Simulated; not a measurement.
# NbSi2: pressure series

Take NbSi2 (space group P6_422, No. 181) as the base.

```yaml
crystal:
  lattice:
    - [4.81039, 0.00000, 0.00000]
    - [-2.40519, 4.16592, 0.00000]
    - [0.00000, 0.00000, 6.61826]
  atoms:
    - { symbol: Nb, position: [0.50000, 0.50000, 0.66667] }
    - { symbol: Nb, position: [0.00000, 0.50000, 0.33333] }
    - { symbol: Nb, position: [0.50000, 0.00000, 0.00000] }
    - { symbol: Si, position: [0.68139, 0.84069, 0.33333] }
    - { symbol: Si, position: [0.84069, 0.68139, 0.00000] }
    - { symbol: Si, position: [0.15931, 0.84069, 0.66667] }
    - { symbol: Si, position: [0.31861, 0.15931, 0.33333] }
    - { symbol: Si, position: [0.15931, 0.31861, 0.00000] }
    - { symbol: Si, position: [0.84069, 0.15931, 0.66667] }
```

Cell and atoms are relaxed at each pressure.

All numbers come from PBE/PAW, no spin-orbit coupling, earlier PAW set.

```tsv
pressure (GPa)	volume per atom (Å³/atom)
-2	14.912
-1	14.823
0	14.736
3	14.494
7	14.200
15	13.691
30	?
50	12.173
75	11.449
```

**Question.** Fit the third-order Birch–Murnaghan form P(V) = (3B₀/2)[(V₀/V)^(7/3) − (V₀/V)^(5/3)]·[1 + (3/4)(B₀′ − 4)((V₀/V)^(2/3) − 1)] (squares taken in P) to the rows shown and predict the withheld row.

**Answer.** Least squares on the printed values gives V₀ = 14.736 Å³/atom, B₀ = 175 GPa, B₀′ = 4.2; this predicts 12.935 Å³/atom, and the run gives 12.936 Å³/atom, in agreement.

Load acts through the strain it causes; cell and atoms are relaxed under it. No phonon test of stability was made. No other phases were tried under pressure. All final runs are without spin polarisation. An odd electron count without spin: NbSi2.
